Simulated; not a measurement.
A 64-atom cell of H on the O site in rock-salt CaO, charge +1, off equilibrium (a step of a relaxation). Calculation: PBE, PAW (plane waves to 420 eV). 2×2×2 shifted k-points, no spin polarisation. The relaxation began from host sites, with small random moves.

```
64
Lattice="9.662 0.000 0.000 0.000 9.662 0.000 0.000 0.000 9.662" Properties=species:S:1:pos:R:3 pbc="T T T"
Ca     0.012     0.014    -0.151
Ca     0.004     2.563     2.436
Ca     2.564     0.016     2.418
Ca     2.416     2.421    -0.007
H      0.001    -0.026     2.420
O      0.003     2.355     0.009
O      2.393     0.017    -0.001
O      2.370     2.371     2.429
Ca    -0.001    -0.013     4.973
Ca     0.000     2.430     7.249
Ca     2.445     0.002     7.266
Ca     2.441     2.438     4.846
O      0.003    -0.003     7.230
O     -0.005     2.389     4.776
O      2.409     0.007     4.786
O      2.407     2.412     7.239
Ca     0.003     4.821    -0.008
Ca     0.014     7.108     2.399
Ca     2.417     4.825     2.402
Ca     2.432     7.249    -0.011
O      0.001     4.838     2.405
O     -0.007     7.294     0.018
O      2.405     4.834     0.005
O      2.367     7.273     2.391
Ca    -0.004     4.835     4.830
Ca    -0.007     7.239     7.269
Ca     2.426     4.832     7.251
Ca     2.444     7.219     4.848
O      0.001     4.832     7.247
O      0.008     7.290     4.779
O      2.408     4.838     4.828
O      2.407     7.251     7.237
Ca     4.840     0.003    -0.012
Ca     4.843     2.435     2.413
Ca     7.103    -0.003     2.425
Ca     7.229     2.439    -0.025
O      4.827     0.017     2.421
O      4.829     2.412     0.013
O      7.269     0.026     0.002
O      7.286     2.402     2.426
Ca     4.829     0.003     4.838
Ca     4.833     2.426     7.251
Ca     7.234     0.005     7.252
Ca     7.244     2.431     4.841
O      4.833    -0.002     7.243
O      4.831     2.409     4.817
O      7.296     0.018     4.784
O      7.254     2.413     7.252
Ca     4.830     4.833    -0.008
Ca     4.852     7.242     2.408
Ca     7.247     4.828     2.413
Ca     7.226     7.244    -0.015
O      4.820     4.835     2.422
O      4.825     7.251    -0.001
O      7.257     4.830     0.007
O      7.248     7.287     2.402
Ca     4.837     4.831     4.835
Ca     4.831     7.245     7.247
Ca     7.240     4.832     7.241
Ca     7.237     7.232     4.830
O      4.830     4.827     7.251
O      4.829     7.250     4.822
O      7.251     4.838     4.830
O      7.254     7.254     7.238
```

Which atoms (counted from 1) feel the largest forces, and how much energy is released by the end of this relaxation?


| atom | Fx | Fy | Fz | size (eV/Å) |
|---|---|---|---|---|
| Ca2 | -0.06 | -0.81 | -0.12 | 0.83 |
| Ca18 | -0.05 | 0.77 | 0.07 | 0.78 |
| Ca35 | 0.76 | 0.14 | -0.10 | 0.78 |
| Ca3 | -0.76 | -0.12 | 0.05 | 0.77 |
| Ca9 | 0.15 | 0.06 | -0.73 | 0.75 |
| Ca1 | -0.13 | -0.07 | 0.68 | 0.69 |
Relaxation lowers the energy by 0.23 eV.
